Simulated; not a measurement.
```yaml
crystal:
  lattice:
    - [0.00000, -4.15338, -4.15338]
    - [0.00000, -4.15338, 4.15338]
    - [-8.31951, 0.00000, 0.00000]
  atoms:
    - { symbol: Zn, position: [0.00000, 0.50000, 0.75000] }
    - { symbol: Zn, position: [0.50000, 0.00000, 0.25000] }
    - { symbol: Zn, position: [0.50000, 0.50000, 0.00795] }
    - { symbol: Zn, position: [0.00000, 0.00000, 0.49205] }
    - { symbol: Al, position: [0.75111, 0.50000, 0.37137] }
    - { symbol: Ga, position: [0.24924, 0.00000, 0.87868] }
    - { symbol: Al, position: [0.00000, 0.25111, 0.12863] }
    - { symbol: Ga, position: [0.50000, 0.74924, 0.62132] }
    - { symbol: Al, position: [0.00000, 0.74889, 0.12863] }
    - { symbol: Ga, position: [0.50000, 0.25076, 0.62132] }
    - { symbol: Al, position: [0.24889, 0.50000, 0.37137] }
    - { symbol: Ga, position: [0.75076, 0.00000, 0.87868] }
    - { symbol: O, position: [0.78063, 0.50000, 0.14077] }
    - { symbol: O, position: [0.27065, 0.00000, 0.63541] }
    - { symbol: O, position: [0.26777, 0.50000, 0.60356] }
    - { symbol: O, position: [0.78331, 0.00000, 0.12015] }
    - { symbol: O, position: [0.50000, 0.22935, 0.86459] }
    - { symbol: O, position: [0.00000, 0.71937, 0.35923] }
    - { symbol: O, position: [0.00000, 0.23223, 0.89644] }
    - { symbol: O, position: [0.50000, 0.71669, 0.37985] }
    - { symbol: O, position: [0.21937, 0.50000, 0.14077] }
    - { symbol: O, position: [0.72935, 0.00000, 0.63541] }
    - { symbol: O, position: [0.73223, 0.50000, 0.60356] }
    - { symbol: O, position: [0.21669, 0.00000, 0.12015] }
    - { symbol: O, position: [0.50000, 0.77065, 0.86459] }
    - { symbol: O, position: [0.00000, 0.28063, 0.35923] }
    - { symbol: O, position: [0.00000, 0.76777, 0.89644] }
    - { symbol: O, position: [0.50000, 0.28331, 0.37985] }
```

Methods: PBE (plane waves to 420 eV, PAW); HSE06 (plane waves to 420 eV, PAW). Geometries and values that name no level are of the first. Spin–orbit coupling is left out; PBE gaps are too small against experiment. Its k-point mesh 4×4×3, Fermi–Dirac width 0.01 eV. HSE06 ran on meshes of its own (3×3×2); its edges and gaps are taken over the mesh and over extra points off it, mostly where PBE has its edges.

Problem. Give the composition and order of this alloy cell, and its volume, bond lengths and gap.

Solution. A 28-atom cell of Zn(Ga,Al)2O4 started in the spinel structure, site fractions Ga 0.500, Al 0.500, short-range order +0.33 in the first shell of the mixed sites (0 is random, a negative value favours unlike neighbours), space group P-4m2 at the end, an ordered arrangement that its symmetry holds.
```
Item                                                                                   Value
----------------------------------------------  --------------------------------------------
volume per atom                                                                     10.25 Å³
Al–O bonds                                      1.944 Å on average, from 1.926 to 1.951 (24)
Ga–O bonds                                      2.010 Å on average, from 2.000 to 2.028 (24)
O–Zn bonds                                      1.986 Å on average, from 1.984 to 1.989 (16)
PBE gap over the mesh and listed points off it                                       2.94 eV
HSE06 gap (3×3×2 mesh)                                                               4.69 eV
```
